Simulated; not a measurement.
Base system: InP in the CsCl type structure (space group Pm-3m, No. 221; a = 3.388 Å; a hypothetical phase, not in the database extracts checked; relaxed with 0.1 eV smearing). Axes: x, y, z lie along the cube axes.

The values are results of PBEsol, PAW, 420 eV (spin-orbit coupling left out), not measurements.

Strains are applied to the cell and any free atomic positions relax; under biaxial strain the out-of-plane vector relaxes too.

One change was made to it. Results:

The pressure (mean of the normal stresses, compression positive) stays 0.0 GPa; the band gap stays zero; the shortest interatomic distance decreases by 0.013 Å, from 2.934 Å to 2.921 Å.

Task: Which change produced these results?
A) biaxial strain +1.63 %, plane normal [001], relaxed out of plane
B) tensor shear ε_xy = −0.69 %
C) biaxial strain +0.32 %, plane normal [001], relaxed out of plane
D) strain tensor (xx, yy, zz, yz, xz, xy) = (−1.43, −1.54, +1.42, +0.56, −0.31, +1.03) %

Result: B, tensor shear ε_xy = −0.69 %. For comparison, the shortest interatomic distance in the other runs: biaxial strain +1.63 %, plane normal [001], relaxed out of plane gives 2.937 Å; biaxial strain +0.32 %, plane normal [001], relaxed out of plane gives 2.935 Å; strain tensor (xx, yy, zz, yz, xz, xy) = (−1.43, −1.54, +1.42, +0.56, −0.31, +1.03) % gives 2.882 Å.

No phonon test of stability was made. The final runs are not spin-polarised.
